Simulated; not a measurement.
System: CsCl-type FeAl. Method: PBEsol (PAW).

Settings: plane-wave cutoff 520 eV, 16×16×16 k mesh, Fermi–Dirac smearing 0.1 eV, perturbation theory, force constants from a 4×4×4 q mesh, no spin polarisation, scalar-relativistic PAW data made under PBE.

Quasi-harmonic isothermal bulk modulus against temperature at zero pressure (zero-point motion included); the last value is withheld.

| T (K) | isothermal bulk modulus (GPa) |
|---|---|
| 300 | 186.0 |
| 400 | 183.3 |
| 500 | 180.5 |
| 600 | 177.6 |
| 700 | 174.6 |
| 800 | ? |

**Question.** Fit a straight line to the rows shown and predict the value at 800 K.

**Answer.** Means: 500 K and 180.40 GPa. Σ(T − T̄)(y − ȳ) = -2850.0 and Σ(T − T̄)² = 100000, so the slope is -0.0285 GPa/K. At 800 K: 180.40 + (-0.0285) × 300 = 171.8 GPa. The run gives 171.6 GPa.

Anharmonicity beyond the change of volume is left out; the electrons' thermal share is included.

The program is a first-principles code.
